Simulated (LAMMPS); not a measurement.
MD of Al (fcc) with 10 % of Al sites Cu at zero pressure over temperature, 2048 atoms; each row names its start.

Method: classical MD, pair style adp, file AlCu.adp, run in LAMMPS.

| T (K), start | state | volume | enthalpy | first peak of g(r), Al-Cu | coordination number of Al by Cu | D(Al) | D(Cu) |
|---|---|---|---|---|---|---|---|
| 300, crystal | crystal; no diffusion seen in 30 ps | 15.502 ± 0.002 Å³/atom | -3.3286 ± 0.0002 eV/atom | 2.70 Å, height 9.1 | 1.18 (counted to 3.14 Å) | - | - |
| 680, crystal | solid that has left the starting structure; no diffusion seen in 30 ps | 15.97 ± 0.03 Å³/atom | -3.2163 ± 0.0008 eV/atom | 2.64 Å, height 4.9 | 1.07 (counted to 3.14 Å) | - | - |
| 930, melt | liquid | 17.069 ± 0.006 Å³/atom | -3.1031 ± 0.0007 eV/atom | 2.47 Å, height 5.1 | 0.95 (counted to 3.18 Å) | (6.9 ± 0.3) × 10^-6 cm²/s | (1.9 ± 0.1) × 10^-6 cm²/s |
| 1120, melt | liquid | 17.397 ± 0.004 Å³/atom | -3.0318 ± 0.0007 eV/atom | 2.47 Å, height 4.7 | 0.92 (counted to 3.14 Å) | (1.78 ± 0.03) × 10^-5 cm²/s | (7.0 ± 0.2) × 10^-6 cm²/s |
| 1370, melt | liquid | 17.860 ± 0.002 Å³/atom | -2.9372 ± 0.0005 eV/atom | 2.47 Å, height 3.9 | 0.88 (counted to 3.18 Å) | (4.18 ± 0.09) × 10^-5 cm²/s | (1.8 ± 0.1) × 10^-5 cm²/s |

Caution (rows 300, crystal; 680, crystal): the random arrangement on this lattice is imposed, and need not be a phase that exists in equilibrium.

Caution (rows 930, melt; 1120, melt; 1370, melt): a run this short can hold a crystal over, or a liquid under, the potential's own melting point, which these runs don't give.

States go by the mean squared displacement: a species diffuses where it passes 1.5 Å², still rises and gives D over 1e-6 cm²/s; a crystal has left its structure where atoms lie 0.35 Å off their sites on average or a cubic box changes its shape by 3 %, or the axial ratios of another lie 8 % off the starting cell's, which the potential's own relaxation can also do.

Errors of D are the spread over four groups of atoms in one short run; a floor of about 5 %, a picked value, is safer.

Uncertainties are statistical and leave out the potential's own error. That error is large for the melt: the potential was made mainly for crystalline Al-Cu phases, and near the melting point its liquid diffuses several times more slowly than real Al-rich melts do. Don't take these D as values of the real alloy.
